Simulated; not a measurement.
Consider a 32-atom cell of (Si,Ge,C) started in the diamond structure, site fractions Si 0.375, Ge 0.438, C 0.188, short-range order -0.01 among the nearest mixed sites of the first mixed sublattice (0 is random, a negative value favours unlike neighbours), space group P1 at the end. Its start:

```xyz
32
Lattice="-5.1511 5.0668 5.1075 5.1821 -5.1758 5.2471 5.1721 5.1966 -5.2164" Properties=species:S:1:pos:R:3 pbc="T T T"
Ge     4.8922     2.7478    -2.7038
Ge     5.1784     0.0977     0.4354
Ge     5.0213    -2.4477     2.4126
C      2.3093     5.4702    -2.8488
Si    -0.0427    -0.1911    -0.1281
Ge     2.7178     2.6010    -0.0824
Si     2.8750    -0.1509     2.5317
C      5.6512     2.3732     2.4500
Si     2.3688    -2.9304     5.5379
Si    -0.0454     5.2619    -0.0708
Si    -0.0729     2.4779     2.6725
Ge     2.6838     4.8632     2.5066
Ge    -0.0774    -0.0193     5.2024
C      2.6636     2.6415     5.3681
C     -2.6955     5.0019     2.4437
Si    -2.4617     2.7884     5.1564
Ge     1.4402    -1.4425     3.9415
C      6.4981     1.3119     1.6540
Ge     1.3923     4.1297    -1.5857
Si    -1.6289     1.1461     3.7088
Ge     1.3351     1.1425     1.3060
Si     4.3760     3.4415     1.4784
Ge     3.9572     1.6304     3.7973
Si    -3.7874     3.7429     3.4642
Ge    -1.4486     3.8838     1.3005
Si     1.4119     6.5281     1.2111
Ge     1.3641     3.6452     4.2018
Si     3.8358    -3.8488     3.9798
Ge     1.6115     1.2578     6.4647
Si     3.4316     4.1737    -3.9460
Ge     3.8205     0.9392    -1.4681
C      3.8620    -1.2152     1.2666
```

The mixing enthalpy is taken against the end members in the diamond type, relaxed in the same cell and mesh.

The numbers are results of PBE (plane waves to 420 eV, PAW), not measurements. Spin–orbit coupling is left out; PBE gaps are too small against experiment. Its k-point mesh 3×3×3, Fermi–Dirac width 0.01 eV.

```tsv
end member	weight	volume per atom (Å³)	PBE gap (eV)
Si	0.375	20.46	0.61
Ge	0.438	23.89	0.00
C	0.188	5.69	4.15
```

### Question
Predict the alloy's volume, bond lengths, mixing enthalpy and gap.

### Answer
| Item | Value |
|---|---|
| volume per atom | 17.54 Å³ |
| Ge–Si bonds (within 1.22 times the sum of covalent radii) | 2.401 Å on average, from 2.325 to 2.525 (21) |
| Ge–Ge bonds (within 1.22 times the sum of covalent radii) | 2.439 Å on average, from 2.365 to 2.527 (12) |
| C–Ge bonds (within 1.22 times the sum of covalent radii) | 2.108 Å on average, from 1.996 to 2.272 (11) |
| C–Si bonds (within 1.22 times the sum of covalent radii) | 2.013 Å on average, from 1.934 to 2.241 (9) |
| mixing enthalpy per site of the mixed sublattice | 331 meV |
| departure of the mean lattice parameter from Vegard's line | -0.8 % |
| PBE gap over the mesh and listed points off it | closed or nearly so |
